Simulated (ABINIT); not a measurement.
# A self-consistent single point of V3Sn (Pm-3n, 8 atoms in the cell) with ABINIT

Computed with LDA (PW92), norm-conserving pseudopotentials (PseudoDojo nc-sr-04 LDA standard) (plane waves; ABINIT).

This input was run:

```
# V3Sn, PseudoDojo nc-sr-04 LDA standard
pp_dirpath "./"
pseudos "V.upf, Sn.upf"
acell 9.1020680800 9.1020680800 9.1020680800
rprim
         1.0000000000    0.0000000000    0.0000000000
         0.0000000000    1.0000000000    0.0000000000
         0.0000000000    0.0000000000    1.0000000000
natom 8
ntypat 2
znucl 23 50
typat 1 1 1 1 1 1 2 2
xred
         0.5000000000    0.2500000000    0.0000000000
         0.5000000000    0.7500000000    0.0000000000
         0.2500000000    0.0000000000    0.5000000000
         0.7500000000    0.0000000000    0.5000000000
         0.0000000000    0.5000000000    0.2500000000
         0.0000000000    0.5000000000    0.7500000000
         0.5000000000    0.5000000000    0.5000000000
         0.0000000000    0.0000000000    0.0000000000
ecut 84 Ry
ixc 7
occopt 3
tsmear 0.1 eV
nband 66
kptopt 1
ngkpt 5 5 5
nshiftk 1
shiftk 0 0 0
nstep 60
toldfe 1.0e-09
prtwf 0
prtden 0
prtvol 1
enunit 1
```

Output (repeated stretches shortened):

```
 Symmetries : space group Pm -3 n (#223); Bravais cP (primitive cubic)

 -outvars: echo values of preprocessed input variables --------
            acell      9.1020680800E+00  9.1020680800E+00  9.1020680800E+00 Bohr
             ecut      4.20000000E+01 Hartree
           enunit           1
              ixc           7
         kptrlatt        5    0    0      0    5    0      0    0    5
          kptrlen      4.55103404E+01
            natom           8
            nband          66
            ngfft          54      54      54
             nkpt          10
            nstep          60
             nsym          48
           ntypat           2
           occopt           3
          spgroup         223
           toldfe      1.00000000E-09 Hartree
           tsmear      3.67493254E-03 Hartree
            typat      1  1  1  1  1  1  2  2
             xred      5.0000000000E-01  2.5000000000E-01  0.0000000000E+00
                       5.0000000000E-01  7.5000000000E-01  0.0000000000E+00
                       2.5000000000E-01  0.0000000000E+00  5.0000000000E-01
                       7.5000000000E-01  0.0000000000E+00  5.0000000000E-01
                       0.0000000000E+00  5.0000000000E-01  2.5000000000E-01
                       0.0000000000E+00  5.0000000000E-01  7.5000000000E-01
                       5.0000000000E-01  5.0000000000E-01  5.0000000000E-01
                       0.0000000000E+00  0.0000000000E+00  0.0000000000E+00
            znucl       23.00000   50.00000

== DATASET  1 ==================================================================

 Exchange-correlation functional for the present dataset will be:
  LDA: Perdew-Wang 92 LSD fit to Ceperley-Alder data - ixc=7
 Citation for XC functional:
  J.P.Perdew and Y.Wang, PRB 45, 13244 (1992)

 Real(R)+Recip(G) space primitive vectors, cartesian coordinates (Bohr,Bohr^-1):
 R(1)=  9.1020681  0.0000000  0.0000000  G(1)=  0.1098651  0.0000000  0.0000000
 R(2)=  0.0000000  9.1020681  0.0000000  G(2)=  0.0000000  0.1098651  0.0000000
 R(3)=  0.0000000  0.0000000  9.1020681  G(3)=  0.0000000  0.0000000  0.1098651
 Unit cell volume ucvol=  7.5408489E+02 bohr^3
 Angles (23,13,12)=  9.00000000E+01  9.00000000E+01  9.00000000E+01 degrees

 getcut: wavevector=  0.0000  0.0000  0.0000  ngfft=  54  54  54
         ecut(hartree)=     42.000   => boxcut(ratio)=   2.03359

12 -1012 2 -1 1518                            pspcod,pspxc,lmax,lloc,mmax
     nproj     2     2     2

12 -1012 2 -1 1608                            pspcod,pspxc,lmax,lloc,mmax
     nproj     2     2     2

   1.57770067E+04                                ecore*ucvol(ha*bohr**3)

_setup2: Arith. and geom. avg. npw (full set) are    9806.440    9806.431

--- !BeginCycle
solver: {iscf: 7, nstep: 60, nline: 4, wfoptalg: 0, }
tolerances: {toldfe: 1.00E-09, }
...

     iter   Etot(hartree)      deltaE(h)  residm     vres2
 ETOT  1  -598.75159170868    -5.988E+02 2.089E-01 4.374E+02
 ETOT  2  -599.14141700729    -3.898E-01 6.700E-02 2.333E+03
 ETOT  3  -599.71782034067    -5.764E-01 1.465E-02 1.576E+02
 ETOT  4  -599.76092168961    -4.310E-02 8.640E-03 2.664E+00
 ETOT  5  -599.76364542877    -2.724E-03 3.049E-03 7.238E-01
 ETOT  6  -599.76441326522    -7.678E-04 3.536E-03 5.204E-01
   [... 13 lines left out ...]
 ETOT 20  -599.76493605010    -2.090E-08 3.375E-04 5.938E-05
 ETOT 21  -599.76493604758     2.521E-09 2.707E-04 6.765E-05
 ETOT 22  -599.76493606808    -2.050E-08 2.984E-04 6.903E-07
 ETOT 23  -599.76493606856    -4.762E-10 2.430E-04 1.555E-07
 ETOT 24  -599.76493606856     7.958E-13 2.613E-04 2.571E-07

 At SCF step   24, etot is converged :
  for the second time, diff in etot=  7.958E-13 < toldfe=  1.000E-09

 Cartesian components of stress tensor (hartree/bohr^3)
  sigma(1 1)= -1.62309548E-04  sigma(3 2)=  0.00000000E+00
  sigma(2 2)= -1.62309548E-04  sigma(3 1)=  0.00000000E+00
  sigma(3 3)= -1.62309548E-04  sigma(2 1)=  0.00000000E+00

 ----iterations are completed or convergence reached----

 reduced coordinates (array xred) for    8 atoms
       0.500000000000      0.250000000000      0.000000000000
       0.500000000000      0.750000000000      0.000000000000
       0.250000000000      0.000000000000      0.500000000000
       0.750000000000      0.000000000000      0.500000000000
       0.000000000000      0.500000000000      0.250000000000
       0.000000000000      0.500000000000      0.750000000000
       0.500000000000      0.500000000000      0.500000000000
       0.000000000000      0.000000000000      0.000000000000
 cartesian forces (eV/Angstrom) at end:
    1     -0.00000000000000    -0.00000000000000    -0.00000000000000
    2     -0.00000000000000    -0.00000000000000    -0.00000000000000
    3     -0.00000000000000    -0.00000000000000    -0.00000000000000
    4      0.00000000000000    -0.00000000000000    -0.00000000000000
    5     -0.00000000000000    -0.00000000000000     0.00000000000000
    6     -0.00000000000000    -0.00000000000000     0.00000000000000
    7     -0.00000000000000    -0.00000000000000    -0.00000000000000
    8     -0.00000000000000    -0.00000000000000    -0.00000000000000
 frms,max,avg= 3.6474282E-30 8.9133272E-30   0.000E+00  0.000E+00  0.000E+00 e/A
 length scales=  9.102068080000  9.102068080000  9.102068080000 bohr
              =  4.816606978971  4.816606978971  4.816606978971 angstroms
 Fermi (or HOMO) energy (eV) =  12.28969   Average Vxc (eV)= -13.49392
 Eigenvalues (   eV  ) for nkpt=  10  k points:
 kpt#   1, nband= 66, wtk=  0.00800, kpt=  0.0000  0.0000  0.0000 (reduced coord)
 -50.89818  -50.83733  -50.83733  -50.66138  -50.66138  -50.66138  -25.63236  -25.63236
 -25.53050  -25.16584  -25.16584  -25.16584  -24.92679  -24.92679  -24.92679  -24.91361
 -24.91361  -24.91361  -24.85127  -24.85127  -24.85127  -24.42208  -24.42208  -24.42208
  -8.56997   -8.56997   -8.54966   -8.54966   -8.52522   -8.52522   -8.52522   -8.50222
  -8.50222   -8.50222    2.00844    4.40390    8.66859    8.66859    8.66859    9.30226
   9.30226    9.30226    9.88803    9.88803   10.30391   10.30391   10.30391   10.56286
  11.17393   11.81758   11.81758   11.81758   12.18999   12.18999   13.94116   13.94116
  13.94117   14.66474   14.66649   14.89921   14.89922   14.90570   14.93870   14.93871
  14.96202   15.32969
 prteigrs : prtvol=0 or 1, do not print more k-points.

--- !EnergyTerms
comment             : Components of total free energy in Hartree
kinetic             :  2.77141409387113E+02
hartree             :  1.10525387937352E+02
xc                  : -1.11890074386256E+02
Ewald energy        : -4.44905648246917E+02
psp_core            :  2.09220565302501E+01
local_psp           : -4.09126212743120E+02
non_local_psp       : -4.24186349060555E+01
internal            : -5.99751716427632E+02
'-kT*entropy'       : -1.32196409250656E-02
total_energy        : -5.99764936068558E+02
total_energy_eV     : -1.63204339011299E+04
band_energy         : -4.81887199379957E+01
...

-Cartesian components of stress tensor (GPa)         [Pressure=  4.7753E+00 GPa]
- sigma(1 1)= -4.77531098E+00  sigma(3 2)=  0.00000000E+00
- sigma(2 2)= -4.77531098E+00  sigma(3 1)=  0.00000000E+00
- sigma(3 3)= -4.77531098E+00  sigma(2 1)=  0.00000000E+00

 Calculation completed.
```

The run converged in 24 iterations.

The starting cell comes from a database of computed structures (which also holds hypothetical and non-ambient phases and stackings), without a prior relaxation at this level. Its lattice was rescaled by a random factor within 2.5 % of one. Spin polarisation is off. With a pressure of about 5 GPa the cell is away from its equilibrium volume at this level.

Cost on one core of a shared machine: roughly 10 min.
